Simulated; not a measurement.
Results of r²SCAN-D4 (PAW) for CdI2 (P3m1, No. 156, 9 atoms in the cell; start mp-570437; a measured phase of this formula has another space group).

Settings: plane-wave cutoff 500 eV, 12×12×2 k mesh (along the axes of the cell as run), gaussian smearing 0.02 eV, scalar-relativistic PAW data made under PBE.

Cell (relaxed at this level):

```cif
data_Cd3I6
_chemical_formula_sum 'Cd3 I6'
_space_group_name_H-M_alt 'P 1'
_space_group_IT_number 1
_cell_length_a 4.26594
_cell_length_b 4.26594
_cell_length_c 20.91184
_cell_angle_alpha 90.000
_cell_angle_beta 90.000
_cell_angle_gamma 120.000
loop_
_space_group_symop_operation_xyz
  'x, y, z'
loop_
_atom_site_label
_atom_site_type_symbol
_atom_site_fract_x
_atom_site_fract_y
_atom_site_fract_z
_atom_site_occupancy
Cd1 Cd 0.00000 0.00000 0.08346 1
Cd2 Cd 0.33333 0.66667 0.41660 1
Cd3 Cd 0.33333 0.66667 0.74993 1
I1 I 0.00000 0.00000 0.66785 1
I2 I 0.66667 0.33333 0.83202 1
I3 I 0.66667 0.33333 0.16556 1
I4 I 0.00000 0.00000 0.33451 1
I5 I 0.33333 0.66667 0.00138 1
I6 I 0.66667 0.33333 0.49870 1
```

Q: What does this level give for the band gap?

A: 
band gap: 2.74 eV (on the SCF k mesh)

Note: the relaxation could not lower the start's symmetry, so the cell can be a saddle point above a distorted one.

Spin–orbit coupling is not included; with these elements it can move the gap by several tenths of an eV or more.

Static lattice: no zero-point or thermal effects.

The result took around 19 core-minutes (rough).

A start named mp-… is a Materials Project structure, which need not be a measured phase.

The program is a first-principles code.
